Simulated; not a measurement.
Take GaN in the zinc blende structure (space group F-43m, No. 216; a = 4.549 Å) as the base. Axes: x, y, z lie along the cube axes.

Level of theory: PBE (PAW, spin-orbit coupling left out).

For the base:

```
Item                             Result
-----------------------------  --------
Shortest interatomic distance   1.970 Å
Pressure                       0.00 GPa
```

It is then changed as follows: biaxial strain −1.50 %, plane normal [001], relaxed out of plane (Cartesian); in-plane vectors clamped, the third vector and the atoms free.

What does the calculation give for the shortest interatomic distance after the change?

The shortest interatomic distance drops by 0.0095 Å (1.970 Å → 1.960 Å).

Predict the new pressure.

The pressure (mean of the normal stresses, compression positive) goes from zero to 2.63 GPa.

Predict the new out-of-plane strain.

The out-of-plane strain is +1.53 %.

Whether these cells are dynamically stable was not tested. This is not the structure that GaN has at room temperature and ambient pressure.
